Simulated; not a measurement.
Structure of amorphous Si$_{30}$C$_{12}$N$_{24}$ (periodic cell):

```xyz
66
Lattice="9.5427 0.1618 0.1870 0.1618 9.4505 -0.1761 0.1870 -0.1761 10.1126" Properties=species:S:1:pos:R:3 pbc="T T T"
Si     2.7336     8.6673     0.9645
Si     8.7258     6.2355     2.6790
Si     1.3540     1.4123     3.9348
Si     3.0161     8.1468     3.7875
Si     6.6002     7.0599     3.2882
Si     3.7663     6.6181     6.4010
Si     6.1676     4.5691     7.9258
Si     6.3528     7.7790     1.1107
Si     5.0919     3.0209     2.1031
Si     3.8349     8.8668     8.2929
Si     4.8570     4.9287     5.1488
Si     4.3795     0.0976     6.0837
Si     4.7788     0.1894     0.8984
Si     0.9938     2.5454     6.6992
Si     5.6341     1.9399     9.4645
Si     8.3970     8.3024     4.6058
Si     2.0332     5.9422     1.7646
Si     7.2673     0.3693     1.9472
Si     5.4107     0.7455     3.8701
Si     2.8100     3.9545     4.3244
Si     3.3137     5.9867     8.9084
Si     0.5916     8.1555     9.0947
Si     7.8843     6.1234     9.9073
Si     7.9413     4.0861     1.9962
Si     8.4466     3.1771     9.1764
Si     1.2436     6.1675     4.6898
Si     4.0583     4.0717     0.1367
Si     0.6341     8.6403     2.1724
Si     6.6940     2.4576     6.3422
Si     8.5912     6.4817     7.2839
C      2.9600     2.2431     3.7906
C      9.6883     5.0278     7.2695
C      9.1252     8.0035     6.3847
C      2.9534     0.6750     7.3200
C      0.3084     6.8084     1.2278
C      6.8365     2.7662     8.2625
C      5.9163     5.3073     3.6188
C      1.0195     4.9243     6.0308
C      2.7282     7.7821     9.3294
C      8.7530     0.7241     0.2820
C      6.0169     1.7171     1.1284
C      9.4295     2.1013     5.4810
N      5.9495     4.0765     6.2419
N      1.8094     3.8082     5.7919
N      7.9117     4.6039     0.2654
N      4.2045     1.9233     3.1755
N      2.6537     5.1542     0.3001
N      2.9844     7.3758     2.1933
N      9.6373     3.7673     7.9701
N      8.1752     2.2511     5.3626
N      1.8819     5.0997     3.3311
N      4.4332     8.9669     4.2692
N      9.0122     1.7105     9.9553
N      9.5308     6.8924    10.1512
N      6.2037     4.3124     2.7658
N      1.8803     1.3385     7.4601
N      4.8877     0.3576     9.2782
N      9.4373     6.9782     4.0797
N      4.8204     4.9812     8.9614
N      5.7130     1.1687     5.6673
N      4.5873     8.0827     6.9153
N      7.2610     5.9387     8.2427
N      1.6282     9.1599     3.5779
N      2.6261     7.1118     5.1234
N      8.6761     9.4413     3.0035
N      9.1490     8.1336     7.8015
```

The numbers are results of PBE, scalar-relativistic without spin-orbit coupling (plane waves to 420 eV, PAW), not measurements.

A CHGNet melt-quench gave the starting glass, which DFT then relaxed. N atoms were pushed apart under 1.9 Å during the dynamics, to hinder bonds among them. The hot cell started wider than the set density and was brought back towards it in steps. It is the lowest in DFT energy of 2 quenches. It is a model cell: composition and starting density were chosen by hand, and all elements were melted together. No dispersion term was used. A short ab initio anneal came between quench and relaxation. Its density started from a set value of 2.41 and ended at 2.41 g/cm³. The quench (nominally 2000 K/ps over its main leg) was far faster than any real one, so the model tends to hold more defects than a real film. One small periodic cell is one sample of the glass; other quenches scatter about these values. The volume was held where the preparation left it and the shape relaxed, at a PBE pressure of -2.1 GPa (tension). Stress components on the final sampling reach 2.2 GPa. On a 2×2×2 Γ-centred mesh force components of up to 0.55 eV/Å stay, since the relaxation ran on the zone centre alone.

Cut-offs for bonds: Si-Si 2.60 Å, Si-C 2.19 Å, Si-N 2.12 Å, C-C 1.78 Å, C-N 1.66 Å, N-N 1.70 Å. Two cations that share two anions don't count as bonded, nor two that share one unless they lie closer than Si-Si 2.38 Å, Si-C 2.00 Å, C-C 1.63 Å.

Task: Give the coordination numbers, mean bond lengths and angles.

Result: 
```json
{
 "Mean coordination of Si": "3.80 (6 with 3, 24 with 4)",
 "Mean coordination of C": "3.25 (1 with 2, 7 with 3, 4 with 4)",
 "Mean coordination of N": "2.88 (3 with 2, 21 with 3)",
 "Mean Si-N bond": "1.779 Å (spread 0.048 Å, 60 counted)",
 "Mean Si-C bond": "1.933 Å (spread 0.099 Å, 28 counted)",
 "Mean Si-Si bond": "2.414 Å (spread 0.064 Å, 13 counted)",
 "Mean C-N bond": "1.364 Å (spread 0.080 Å, 9 counted)",
 "Bond angle at Si": "mean 108.5°, spread 16.8°",
 "Bond angle at C": "mean 113.2°, spread 17.0°",
 "Bond angle at N": "mean 118.3°, spread 16.1°"
}
```

Task: Which atoms depart from the most common coordination of their element?

Result: Si3 has 3 (N63 1.72 Å, C31 1.81 Å, C42 2.07 Å); Si6 has 3 (N61 1.76 Å, N64 1.78 Å, Si11 2.37 Å; Si21 at 2.62 Å just beyond); Si18 has 3 (N65 1.79 Å, C41 2.01 Å, Si8 2.40 Å; Si13 at 2.71 Å just beyond; Si19 at 2.70 Å just beyond; C40 at 2.26 Å just beyond); Si19 has 3 (N52 1.77 Å, N46 1.82 Å, N60 1.87 Å; Si18 at 2.70 Å just beyond); Si21 has 3 (N59 1.81 Å, N47 1.87 Å, C39 1.93 Å; Si6 at 2.62 Å just beyond); Si24 has 3 (N45 1.81 Å, N55 1.91 Å, Si2 2.39 Å); C35 has 4 (N54 1.47 Å, Si2 1.85 Å, Si17 2.00 Å, Si28 2.09 Å); C36 has 4 (Si15 1.89 Å, Si25 1.90 Å, Si29 1.95 Å, Si7 1.95 Å); C39 has 4 (Si10 1.86 Å, Si1 1.90 Å, Si21 1.93 Å, Si22 2.18 Å); C40 has 2 (N53 1.24 Å, Si22 2.18 Å; Si18 at 2.26 Å just beyond); C41 has 4 (Si9 1.87 Å, Si15 1.91 Å, Si13 1.98 Å, Si18 2.01 Å); N50 has 2 (C42 1.27 Å, Si29 1.79 Å); N53 has 2 (C40 1.24 Å, Si25 1.75 Å); N56 has 2 (C34 1.27 Å, Si14 1.68 Å).
